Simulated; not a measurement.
Step 3 of a relaxation of a melt-quenched model of amorphous Al₃₀O₃₃N₈. It is a model cell: composition and starting density were chosen by hand, and all elements were melted together.

```xyz
71
Lattice="9.1660 0.0000 0.0000 0.0000 9.1660 0.0000 0.0000 0.0000 9.1660" Properties=species:S:1:pos:R:3 pbc="T T T"
Al     2.6570     5.4568     1.5616
Al     9.1247     1.5977     5.3823
Al     6.1746     2.5295     5.3003
Al     0.1652     6.6729     3.4724
Al     5.6442     5.0826     3.0962
Al     7.1779     6.0754     5.7440
Al     2.3708     6.4052     4.8248
Al     8.5919     3.9494     7.1742
Al     4.7197     5.0184     6.1247
Al     4.3813     7.7628     3.0703
Al     5.5800     5.4007     8.9283
Al     0.4532     7.2090     0.4930
Al     1.7910     1.7331     7.5716
Al     6.9543     7.1062     1.6441
Al     1.6881     2.6633     2.8739
Al     2.1849     5.1440     7.5965
Al     8.8353     0.3875     2.2365
Al     3.0214     3.0349     5.3309
Al     8.1266     3.7774     3.8179
Al     6.6052     2.3685     0.2712
Al     0.1762     7.5785     6.6755
Al     4.0342     9.1822     5.7436
Al     3.1799     7.4325     8.5555
Al     5.4897     8.6494     8.5506
Al     8.1863     0.4466     8.2822
Al     4.7261     1.5721     3.1763
Al     2.8021     0.2830     1.1985
Al     0.4233     3.7940     0.5310
Al     6.8788     8.8247     4.4318
Al     3.9169     2.9101     0.5049
O      7.9732     3.5097     8.8423
O      8.6714     5.6667     6.7032
O      3.4826     2.7853     3.5934
O      6.3516     3.3982     3.5720
O      2.5074     3.6074     1.4210
O      6.4536     0.9244     8.1212
O      1.9729     7.9460     0.6605
O      5.6303     5.6879     4.7961
O      8.6212     7.8884     8.3783
O      4.3154     8.2798     7.2442
O      0.8538     7.3849     4.9540
O      9.2078     3.4104     2.3554
O      1.7862     6.9675     7.4125
O      1.3120     1.0832     2.0551
O      2.9185     1.5244     9.0029
O      4.2296     8.4823     0.5643
O      2.9290     1.4247     6.1707
O      7.9736     1.1374     0.8457
O      0.9307     5.5137     0.6022
O      6.4834     5.3138     1.5397
O      1.7285     5.8384     3.1765
O      3.5842     7.7446     4.7049
O      7.4957     7.8277     5.7749
O      1.2141     2.6651     4.6402
O      6.2790     7.1810     9.1514
O      5.3661     3.5606     8.8608
O      8.3464     0.6764     3.9874
O      4.1190     6.0022     2.5364
O      4.7638     3.2679     6.0230
O      5.2016     1.9953     1.4851
O      6.0786     5.4800     7.1902
O      8.0743     5.5033     4.0560
O      3.6255     0.2241     2.7699
N      5.5095     0.9046     4.8387
N      1.1843     3.5194     7.9056
N      0.3461     0.6865     6.9721
N      8.7359     7.6549     2.0408
N      7.9045     3.0155     5.6763
N      6.1687     7.9651     3.0153
N      3.5959     5.6034     8.9078
N      2.8710     4.9576     5.8527
```

The numbers are results of PBE, scalar-relativistic without spin-orbit coupling (plane waves to 420 eV, PAW), not measurements. Sampling: the zone centre alone; Fermi-Dirac width 0.02 eV; no spin polarisation.

**Question.** What forces act on the atoms?

**Answer.** 
```
atom     Fx     Fy     Fz
----  -----  -----  -----
Al1   -0.12   0.16  -0.33
Al2    0.03  -0.01   0.08
Al3   -0.31   0.69   0.27
Al4   -0.30  -0.50   0.12
Al5    0.06   0.22   0.26
Al6   -0.24  -0.27   0.27
Al7    0.21   0.30  -0.07
Al8    0.25   0.10  -0.03
Al9   -0.09  -0.17   0.59
Al10   0.30   0.14  -0.25
Al11  -0.11   0.41   0.39
Al12  -0.97  -0.56  -0.35
Al13   0.28  -0.01   0.18
Al14  -0.30   0.09   0.12
Al15   0.42   0.13   0.12
Al16   0.03   0.06   0.38
Al17   0.00  -0.08   0.16
Al18   0.11   0.59  -0.42
Al19   0.42  -0.51  -0.10
Al20   0.18  -0.26  -0.06
Al21  -0.25  -0.21  -0.20
Al22   0.03   0.32  -0.09
Al23   0.48  -0.12  -0.50
Al24  -0.05  -0.26  -0.22
Al25   0.50  -0.14   0.09
Al26   0.36  -0.36  -0.25
Al27  -0.27  -0.23   0.07
Al28  -0.23   0.06   0.27
Al29  -0.44  -0.02  -0.21
Al30   0.12  -0.37  -0.41
O31   -0.31  -0.19   0.24
O32    0.18  -0.02   0.09
O33   -0.33   0.06   0.20
O34   -0.44  -0.13  -0.07
O35   -0.18   0.15   0.20
O36   -0.09   0.02  -0.01
O37    0.37   0.78   0.27
O38    0.22   0.04  -0.78
O39    0.29   0.13   0.03
O40   -0.02  -0.02   0.16
O41   -0.08   0.05   0.39
O42   -0.11   0.14   0.09
O43    0.03  -0.13   0.09
O44    0.23  -0.08   0.01
O45   -0.10   0.16  -0.07
O46   -0.18   0.10  -0.11
O47    0.00  -0.47   0.39
O48    0.31  -0.27   0.08
O49   -0.05  -0.03   0.11
O50    0.12   0.07   0.07
O51   -0.04   0.09  -0.18
O52   -0.14  -0.14   0.29
O53    0.20   0.21   0.19
O54    0.03  -0.02  -0.18
O55    0.17   0.23  -0.07
O56   -0.72   0.11   0.02
O57    0.20   0.31  -0.28
O58    0.23  -0.14   0.24
O59    0.25  -0.11  -0.16
O60   -0.01  -0.04   0.32
O61   -0.28   0.12  -0.47
O62    0.36   0.76  -0.08
O63   -0.01  -0.16   0.35
N64   -0.36  -0.73  -0.30
N65    0.44  -0.07  -0.48
N66   -0.33   0.18   0.03
N67   -0.09   0.28  -0.25
N68    0.36  -0.10  -0.18
N69   -0.09  -0.21  -0.07
N70   -0.17   0.20   0.13
N71    0.07  -0.35  -0.12
```
(forces in eV/Å)
